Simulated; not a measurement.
Starting structure for Al on the 1x1 (110) surface of bcc W, one in a 2x1 cell, started at the site 'bridge W-W (span 3.2 Å)'.

```
CELL_PARAMETERS angstrom
      5.51535     0.00000     0.00000
     -0.91923     2.59996     0.00000
      0.00000     0.00000    26.00000
ATOMIC_POSITIONS crystal
  W  0.25000 0.50000 0.37289
  W  0.75000 0.50000 0.37289
  W  0.00000 0.00000 0.45653
  W  0.50000 0.00000 0.45653
  W  0.25000 0.50000 0.54347
  W  0.75000 0.50000 0.54347
  W  0.00000 0.00000 0.62711
  W  0.50000 0.00000 0.62711
  Al 0.25000 0.50000 0.72096
```

These are PBE (plane waves to 420 eV, PAW) values and carry that method's errors.

Model: 9-atom slab, 6.6 Å thick at the start under the adsorbate (thin: gaps and levels are the slab's own), 6x12x1 mesh, Fermi-Dirac 0.1 eV, dipole correction, 4 atoms held, the rest relaxed; start symmetry kept, larger cells not searched; no spin, no spin-orbit, no U, no dispersion correction. Held atoms (counted from 1): 1, 2, 3, 4.

Question: Which atoms move most when this structure relaxes, how far, and what energy is gained?

Answer: the energy falls by 0.34 eV. At the end it is bonded to 4 W. In PBE it is, or lies within 0.03 eV of, the lowest of the starts that converged. Moves over a fifth of the largest (Å, atoms counted from 1):

```
atom     Δx     Δy     Δz
----  -----  -----  -----
Al9    0.00   0.00  -0.34
W7    -0.01  -0.08   0.04
W8     0.01   0.08   0.04
```

Path of the relaxation:

```csv
step,E − E_final (eV),largest force component (eV/Å)
1,0.339,1.240
2,0.068,0.629
3,0.011,0.346
4,0.000,0.054
5,0.000,0.010
```
